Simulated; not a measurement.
The (211) surface of rock-salt VN (a high-symmetry phase, unstable at 0 K and held by its symmetry) in its 1x1 cell (cut with top plane N + V, bottom plane N + V), outermost plane spacing 0.84 Å in the ideal cut

Computed with PBE (plane waves to 420 eV, PAW).

Model: 26-atom slab, N13V13, 10.1 Å thick at the start (thin: gaps and levels are the slab's own), 13x6x1 mesh, Fermi-Dirac 0.1 eV, dipole correction, all atoms relaxed; held to the start's symmetry, so lower structures may exist; no spin, no spin-orbit, no U.

| Property | Value |
|---|---|
| surface energy (mean of both faces) | 112 meV/Å² |
| surface energy before relaxation | 3.16 J/m² |
| work function of the top face | 4.38 eV |
| energy released by relaxation | 3.54 eV |
| cost | around 30 core-minutes (rough) |
